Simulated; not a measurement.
Worked example: self-consistent single point of CaAs2Ru2 (I4/mmm, 5 atoms in the cell) in the unnamed code.

Method of the run: PBEsol with spin-orbit coupling, PAW files made with PBE (plane waves; the unnamed code).

```
Ca(AsRu)2
1.0
   -2.10539     2.10539     5.24089
    2.10539    -2.10539     5.24089
    2.10539     2.10539    -5.24089
Ca As Ru
1 2 2
Direct
  0.00000   0.00000   0.00000
  0.36594   0.36594   0.00000
  0.63406   0.63406   0.00000
  0.25000   0.75000   0.50000
  0.75000   0.25000   0.50000
```

Reference input (self-consistent single point, DFT, PBEsol, plane waves, PAW files made with PBE): kpoints.mp_grid.grid = 6 6 6; hamiltonian.xc = pbesol; hamiltonian.pseudopotentials = {kind: paw} (the program's default PAW files); scf.occupations.method = fermi_dirac; scf.occupations.width = 0.1 eV. This run's input differs from it in these lines:

Unnamed-code input:
```diff
@@ -18,3 +18,6 @@
     paw: { folder: ./paw }
-    kind: paw
+    kind: paw_fr
+magnetization:
+  noncollinear: true
+  spin_orbit: true
 scf:
```

The program printed (abridged):

```
SCF iter   1: F=—  HF=-23064.339208 eV  |F-HF|=—  |Δ(HF+E_count)|=         —  Δρ=1.46e-1  dr2=4.36e1  dr2_m=0.00e0 (ungated)  ethr=3.10e-3  |M|=0.00e0 ∫|m|=0.00e0 μB  |m|>n=0.0e0 m-floor=0.0e0 τ_xc=0.0e0  β_m=0.30  ⟨swp⟩=10.4  Hψ=7031  notcnv=0  defer=2
all-band conjugate gradients solve this SCF's bands
preconditioner: auto → Kerker (q_TF=auto, 2.615 Å⁻¹)
spin=Noncollinear: Kerker preconditioning applied to the charge; magnetization (m_x, m_y, m_z) channels mix plain (no charge-response kernel on spin).
   [... lines left out ...]
SCF iter  10: F=—  HF=-23059.489186 eV  |F-HF|=—  |Δ(HF+E_count)|=   4.63e-6  Δρ=1.93e-5  dr2=3.49e-7  dr2_m=0.00e0 (ungated)  ethr=2.54e-8  |M|=0.00e0 ∫|m|=0.00e0 μB  |m|>n=0.0e0 m-floor=0.0e0 τ_xc=0.0e0  β_m=0.98  ⟨swp⟩=2.0  Hψ=1808  notcnv=0  defer=76
SCF iter  11: F=-23059.489186 eV  HF=-23059.489186 eV  |F-HF|=5.86e-8  |Δ(HF+E_count)|=   1.00e-7  Δρ=6.42e-6  dr2=6.87e-8  dr2_m=0.00e0 (ungated)  ethr=1.39e-10  |M|=0.00e0 ∫|m|=0.00e0 μB  |m|>n=0.0e0 m-floor=0.0e0 τ_xc=0.0e0  ⟨swp⟩=10.4  Hψ=5837  notcnv=0
SCF 1 converged in 11 iterations: F = -23059.489186 eV  dr2 = 6.87e-8
Magnetization: |M| = 0.0000 μB,  M = (+0.0000, +0.0000, +0.0000) μB
Absolute magnetization: 0.0000 μB (∫|m|)
  site 0: m = (+0.0000, +0.0000, +0.0000) μB, |m| = 0.0000 μB  (R = 1.36 Å)
  site 1: m = (+0.0000, +0.0000, +0.0000) μB, |m| = 0.0000 μB  (R = 1.00 Å)
  site 2: m = (+0.0000, +0.0000, +0.0000) μB, |m| = 0.0000 μB  (R = 1.00 Å)
  site 3: m = (+0.0000, +0.0000, +0.0000) μB, |m| = 0.0000 μB  (R = 1.00 Å)
  site 4: m = (+0.0000, +0.0000, +0.0000) μB, |m| = 0.0000 μB  (R = 1.00 Å)
Free energy (F): -23059.489186 eV
Internal energy: -23059.434144 eV  (E = F + TS)
E sigma→0 (E₀):  -23059.461665 eV
Entropy (-TS):   -0.055043 eV (-11.009 meV/atom)
Fermi energy:    13.971956 eV
--- Forces (eV/Å), atoms counted from 1 ---
   [... lines left out ...]
  atom   5  Ru     0.00000000     0.00000000     0.00000000
--- Stress (GPa, compression-positive) ---
       -5.453065       0.000000       0.000000
        0.000000      -5.453065       0.000000
        0.000000      -0.000000      -4.585105
  P = ⅓ Tr σ = -5.1637 GPa (-51.637 kbar)
  The stress holds the Pulay correction. Without it, at fixed plane waves, as pw.x and ABINIT print it: P = -5.2621 GPa
```

The run converged in 11 iterations. Against the reference run the pressure moves little (-5.20 to -5.16 GPa) and the largest force goes from 0.192 to 0.182 eV/Å.

The starting cell comes from a database of computed structures (which also holds hypothetical and non-ambient phases and stackings), without a prior relaxation at this level. Its lattice was rescaled by a random factor within 2.5 % of one. With a pressure of about -5 GPa the cell is away from its equilibrium volume at this level. The unnamed code's pressure includes its estimate of the finite-basis (Pulay) stress.

Cost on one core of a shared machine: roughly 40 s.
